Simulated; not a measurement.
We look at the formation energy of Si3N4 (Fd-3m) from the elements. Reaction: 3 Si (diamond) + 2 N2 (gas) → Si3N4 (Fd-3m). The sign is products less reactants. The value is per atom of the solid.

Si3N4 (Fd-3m), 14 atoms in the cell; this is a structure built by hand that this text hasn't matched to a measured one, k-point mesh 8×8×8 on the run's own vectors.
```xyz
14
Lattice="0.0000 3.8947 3.8947 3.8947 0.0000 3.8947 3.8947 3.8947 0.0000" Properties=species:S:1:pos:R:3 pbc="T T T"
Si     0.9737     0.9737     0.9737
Si     2.9210     0.9737     2.9210
Si     2.9210     2.9210     0.9737
Si     0.9737     2.9210     2.9210
Si     5.8420     5.8420     5.8420
Si     3.8947     3.8947     3.8947
N      2.8629     2.8629     2.8629
N      4.9264     2.8629     4.9264
N      4.9264     4.9264     2.8629
N      2.8629     4.9264     4.9264
N      6.8737     6.8737     6.8737
N      4.8102     6.8737     4.8102
N      4.8102     4.8102     6.8737
N      6.8737     4.8102     4.8102
```

Si (diamond, Fd-3m), 2 atoms in the cell, k-point mesh 10×10×10 on the run's own vectors. Conventional cell: a = 5.4700 Å, b = 5.4700 Å, c = 5.4700 Å, α = 90.00°, β = 90.00°, γ = 90.00°.

An isolated N2 molecule (singlet) in a box of 11 × 11 × 13 Å.

All numbers come from an electronic-structure code, plane waves with PAW, the program's default PAW set, cutoff 420 eV. The structures are at rest with PBE; other levels are single points on them. HSE06 runs on coarser k-point meshes, mended by the PBE difference between the two meshes. Neutral cells; Fermi-Dirac smearing of at most 0.05 eV in the solids, energies taken to zero width. The lattices are those relaxed with PBE, so at other levels the solids can be strained, which adds to the spread. A dispersion term (D3(BJ), or D4 for r2SCAN) was computed beside these levels and is taken off wherever the name lacks it. Static lattices, no vibrational contributions. Cells are local rest points, mostly with their start's symmetry.

Q: Estimate the value that PBE returns for this input.

A: -0.92 eV/atom, for 3 Si (diamond) + 2 N2 (gas) → Si3N4 (Fd-3m).

Q: List the value at the remaining levels and say how far they part.

A: 
| Method | value (eV/atom) | less PBE |
|---|---|---|
| HSE06 | -1.05 | -0.13 |

The levels span 0.13 eV/atom, from HSE06 (-1.05) to PBE (-0.92).
